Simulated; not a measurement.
Cl on the 1x1 (100) surface of rock-salt TiC (cut with top plane C + Ti), one in a 2x2 cell, energies for each (37.6 Å²). Energies are against ½ Cl2(g), without zero-point or thermal terms; each row is named by its start.

Host crystal: rock-salt TiC, a metal or without a clear band gap (PBE).

These are PBE (plane waves to 420 eV, PAW) values and carry that method's errors.

Set-up: 33 atoms, 6.6 Å thick at the start under the adsorbate (thin: gaps and levels are the slab's own); mesh 5x5x1; 0.1 eV smearing; dipole correction on; 16 atoms held, the rest relaxed; each run with such symmetry as its start has; no spin, no spin-orbit, no U, no dispersion correction.

A negative adsorption energy means that the adsorbate is more stable on the surface than in its reference. Starts that drift may end in the same place. Heights count from the host atoms within 0.3 Å of the top one.

```csv
starting site,E_ads (eV),height (Å),nearest host atom (Å),bonded to,Δ work function (eV),lateral drift (Å)
top C,-0.64,1.97,C 1.85,C + 4 Ti,-0.13,0.0
top Ti,-0.90,2.48,Ti 2.30,Ti,1.93,0.0
hollow C-C-Ti-Ti,[?],2.18,Ti 2.62,2 Ti,1.35,0.0
bridge C-Ti (span 2.2 Å),-0.90,2.48,Ti 2.30,Ti,1.93,1.1
```

**Question.** Some entries are withheld; supply them.

**Answer.** 
- hollow C-C-Ti-Ti, E_ads (eV): -0.79
